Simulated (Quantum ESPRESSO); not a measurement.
Output of a Quantum ESPRESSO run (abridged):

```
     Message from routine setup:
     using ibrav=0 with symmetry is DISCOURAGED, use correct ibrav instead
     G-vector sticks info
     --------------------
     sticks:   dense  smooth     PW     G-vecs:    dense   smooth      PW
     Sum        4849    2431    753               231831    82015   13933

     bravais-lattice index     =            0
     lattice parameter (alat)  =      13.8841  a.u.
     unit-cell volume          =    1716.2413 (a.u.)^3
     number of atoms/cell      =           18
     number of atomic types    =            3
     number of electrons       =       192.00
     number of Kohn-Sham states=          115
     kinetic-energy cutoff     =      50.0000  Ry
     charge density cutoff     =     400.0000  Ry
     scf convergence threshold =      1.0E-09
     mixing beta               =       0.7000
     number of iterations used =            8  plain     mixing
     Exchange-correlation= SLA  PW   PSX  PSC
                           (   1   4  10   8   0   0   0)

     crystal axes: (cart. coord. in units of alat)
               a(1) = (  -0.480246   0.758857   0.439886 )
               a(2) = (   0.480246  -0.758857   0.439886 )
               a(3) = (   0.480246   0.758857  -0.439886 )

     reciprocal axes: (cart. coord. in units 2 pi/alat)
               b(1) = (  0.000000  0.658886  1.136658 )
               b(2) = (  1.041132  0.000000  1.136658 )
               b(3) = (  1.041132  0.658886  0.000000 )

     ./ti_pbesol_v1.4.uspp.F.UPF
     Pseudo is Ultrasoft + core correction, Zval = 12.0
     Using radial grid of  851 points,  6 beta functions with:
     Q(r) pseudized with  6 coefficients,  rinner =    1.000   1.000   1.000
                                                       1.000   1.000

     ./si_pbesol_v1.uspp.F.UPF
     Pseudo is Ultrasoft + core correction, Zval =  4.0
     Using radial grid of  899 points,  6 beta functions with:
   [... lines left out ...]
        12        Si     tau(  12) = (   0.0068867   0.5045791   0.4354078  )
        13        Ru     tau(  13) = (   0.4802464   0.0000000   0.2160895  )
        14        Ru     tau(  14) = (   0.0000000   0.0000000   0.2160895  )
        15        Ru     tau(  15) = (   0.4464851   0.5670331   0.1087046  )
        16        Ru     tau(  16) = (   0.0337613   0.1918239   0.5485905  )
        17        Ru     tau(  17) = (   0.0337613   0.5670331   0.1087046  )
        18        Ru     tau(  18) = (  -0.0337613   0.9506808   0.1087046  )

     number of k points=    18  Methfessel-Paxton smearing, width (Ry)=  0.0037
                       cart. coord. in units 2pi/alat
        k(    1) = (   0.0000000   0.0000000   0.0000000), wk =   0.0312500
        k(    2) = (   0.2602831   0.1647214   0.0000000), wk =   0.1250000
        k(    3) = (  -0.5205661  -0.3294429   0.0000000), wk =   0.0625000
   [... 15 lines left out ...]

     Dense  grid:   231831 G-vectors     FFT dimensions: (  90,  90,  90)

     Smooth grid:    82015 G-vectors     FFT dimensions: (  64,  64,  64)

     Initial potential from superposition of free atoms

     starting charge     179.9958, renormalised to     192.0000

     negative rho (up, down):  4.548E-01 0.000E+00
     Self-consistent Calculation

     iteration #  1     ecut=    50.00 Ry     beta= 0.70
     Davidson diagonalization with overlap
     ethr =  1.00E-02,  avg # of iterations =  3.0

     negative rho (up, down):  4.630E-01 0.000E+00

     total energy              =   -1912.32219879 Ry
     estimated scf accuracy    <      39.77196838 Ry

     iteration #  2     ecut=    50.00 Ry     beta= 0.70
     Davidson diagonalization with overlap
     ethr =  1.00E-02,  avg # of iterations =  4.6

     negative rho (up, down):  4.565E-01 0.000E+00

     total energy              =   -1921.14408830 Ry
     estimated scf accuracy    <     201.92637723 Ry

     iteration #  3     ecut=    50.00 Ry     beta= 0.70
     Davidson diagonalization with overlap
     ethr =  1.00E-02,  avg # of iterations =  5.0

     negative rho (up, down):  4.458E-01 0.000E+00

     total energy              =   -1937.57961074 Ry
     estimated scf accuracy    <      15.42067118 Ry

   [... 19 blocks of this kind left out ...]

     iteration # 23     ecut=    50.00 Ry     beta= 0.70
     Davidson diagonalization with overlap
     ethr =  9.49E-13,  avg # of iterations =  3.0

     negative rho (up, down):  4.406E-01 0.000E+00

     total energy              =   -1938.92337021 Ry
     estimated scf accuracy    <          1.1E-09 Ry

     iteration # 24     ecut=    50.00 Ry     beta= 0.70
     Davidson diagonalization with overlap
     ethr =  5.80E-13,  avg # of iterations =  4.0

     negative rho (up, down):  4.406E-01 0.000E+00
     End of self-consistent calculation

          k = 0.0000 0.0000 0.0000 ( 10241 PWs)   bands (ev):

   -56.0221 -56.0194 -55.9963 -55.9910 -55.9890 -55.9828 -40.4529 -40.4430
   -40.3518 -40.3482 -40.2820 -40.2773 -26.2896 -26.2800 -26.1347 -26.1323
   -26.1303 -26.1250 -26.0487 -26.0287 -26.0245 -26.0222 -26.0111 -26.0091
   -26.0079 -25.9933 -25.9857 -25.9689 -25.9279 -25.9211 -16.8891 -16.8273
   -16.8263 -16.8228 -16.8128 -16.7847 -16.7661 -16.7361 -16.7268 -16.7168
   -16.6977 -16.6944 -16.6852 -16.6808 -16.6580 -16.6494 -16.6048 -16.5688
     5.8477   7.9001   7.9072   8.3519   8.4285   8.4353  10.6006  11.0521
    11.2364  11.2929  11.4204  11.6567  11.7323  12.1177  12.1942  12.3489
    12.4296  12.5948  12.8125  12.8756  12.9297  13.0862  13.2423  13.4678
    13.6905  13.6928  13.8146  13.9459  13.9900  14.0337  14.1840  14.3753
    14.4109  14.4128  14.4626  14.6004  14.6264  14.7653  14.8828  14.9341
    15.1309  15.1977  15.3126  15.3710  15.5531  15.8964  16.1419  16.2226
    16.7940  16.8956  16.9346  17.1113  17.1564  17.2282  17.3745  17.6195
    17.6761  17.8589  17.9716  18.0362  18.0375  18.0778  18.2493  18.3265
    18.5158  18.5177  18.5838

          k = 0.2603 0.1647 0.0000 ( 10254 PWs)   bands (ev):

   -56.0217 -56.0198 -55.9959 -55.9927 -55.9872 -55.9834 -40.4529 -40.4430
   -40.3513 -40.3487 -40.2821 -40.2772 -26.2880 -26.2812 -26.1345 -26.1324
   -26.1311 -26.1268 -26.0447 -26.0284 -26.0276 -26.0231 -26.0084 -26.0070
   -26.0052 -25.9951 -25.9832 -25.9714 -25.9290 -25.9241 -16.8892 -16.8256
   -16.8247 -16.8223 -16.8098 -16.7760 -16.7664 -16.7353 -16.7349 -16.7207
   -16.7020 -16.6965 -16.6897 -16.6723 -16.6574 -16.6516 -16.6053 -16.5688
     6.1100   7.6391   7.9245   8.1626   8.2695   8.4285  10.7694  11.1609
    11.3996  11.4393  11.5906  11.7972  11.9121  12.0062  12.0512  12.2654
    12.3953  12.6662  12.7614  12.8541  12.9599  13.0320  13.2932  13.3272
    13.5778  13.6270  13.7233  13.8392  13.8494  13.9826  14.0537  14.1028
    14.2033  14.2877  14.3841  14.4761  14.6681  14.8532  14.9877  15.1004
    15.2313  15.3305  15.3729  15.4382  15.7152  15.9913  16.3145  16.5855
   [... lines left out ...]
     the Fermi energy is    16.5418 ev
!    total energy              =   -1938.92337021 Ry
   [... lines left out ...]
     atom    7 type  2   force =     0.00000000    0.00168884    0.00101718
     atom    8 type  2   force =    -0.00000000   -0.00168884    0.00101718
     atom    9 type  2   force =    -0.00000675    0.00017639   -0.00025196
     atom   10 type  2   force =     0.00000675   -0.00017639   -0.00025196
     atom   11 type  2   force =     0.00000675    0.00017639   -0.00025196
     atom   12 type  2   force =    -0.00000675   -0.00017639   -0.00025196
     atom   13 type  3   force =     0.00000000    0.00000000    0.00449428
     atom   14 type  3   force =     0.00000000    0.00000000    0.00449428
     atom   15 type  3   force =    -0.00096298    0.00353594   -0.00286812
     atom   16 type  3   force =     0.00096298   -0.00353594   -0.00286812
     atom   17 type  3   force =     0.00096298    0.00353594   -0.00286812
     atom   18 type  3   force =    -0.00096298   -0.00353594   -0.00286812

     Total force =     0.012219     Total SCF correction =     0.000029

     negative rho (up, down):  4.406E-01 0.000E+00
          total   stress  (Ry/bohr**3)                   (kbar)     P=      -36.09
  -0.00026502   0.00000000  -0.00000000          -38.99        0.00       -0.00
   0.00000000  -0.00023683  -0.00000000            0.00      -34.84       -0.00
   0.00000000   0.00000000  -0.00023414            0.00        0.00      -34.44

   JOB DONE.
```

Q: Reconstruct the input of this run.

A: Other spellings and defaults could give the same log, and not every line can be read from it. The input that was run (DFT, PBEsol, plane waves, GBRV 1.5 ultrasoft (PBESOL) pseudopotentials):

```fortran
&CONTROL
    calculation = 'scf'
    prefix = 'tisiru'
    outdir = './work'
    pseudo_dir = './'
    tprnfor = .true.
    tstress = .true.
/
&SYSTEM
    ibrav = 0
    nat = 18
    ntyp = 3
    ecutwfc = 50
    ecutrho = 400
    occupations = 'smearing'
    smearing = 'mp'
    degauss = 0.0036749
/
&ELECTRONS
    conv_thr = 1.0d-9
    mixing_beta = 0.7
/
ATOMIC_SPECIES
Ti    47.8670  ti_pbesol_v1.4.uspp.F.UPF
Si    28.0850  si_pbesol_v1.uspp.F.UPF
Ru   101.0700  ru_pbesol_v1.2.uspp.F.UPF
ATOMIC_POSITIONS {angstrom}
Ti   -1.7642225000    5.5311710064    2.6903711604
Ti    1.7642225000    5.6197089936    2.6903711604
Ti    1.7642225000    8.0701148736   -1.4921728470
Ti    1.7642225000   -2.4946748736    1.7397371530
Ti    1.7642225000    2.1778783728    1.9126443380
Ti    1.7642225000    3.3975616272   -1.3192656620
Si    1.7642225000    5.9237934912    0.0469919714
Si    1.7642225000   -0.3483534912    3.2789019714
Si    0.0505979013    1.8682184352   -0.0329008438
Si    3.4778470987    3.7072215648    3.1990091562
Si    3.4778470987    1.8682184352   -0.0329008438
Si    0.0505979013    3.7072215648    3.1990091562
Ru    3.5284450000    0.0000000000    1.5876434684
Ru    0.0000000000    0.0000000000    1.5876434684
Ru    3.2803953165    4.1660802768    0.7986695992
Ru    0.2480496835    1.4093597232    4.0305795992
Ru    0.2480496835    4.1660802768    0.7986695992
Ru   -0.2480496835    6.9847997232    0.7986695992
K_POINTS {automatic}
4 4 4  0 0 0
CELL_PARAMETERS {angstrom}
  -3.5284450000     5.5754400000     3.2319100000
   3.5284450000    -5.5754400000     3.2319100000
   3.5284450000     5.5754400000    -3.2319100000
```

The starting cell comes from a database of computed structures (which also holds hypothetical and non-ambient phases and stackings), without a prior relaxation at this level. Spin polarisation is off. With a pressure of about -4 GPa the cell is away from its equilibrium volume at this level.
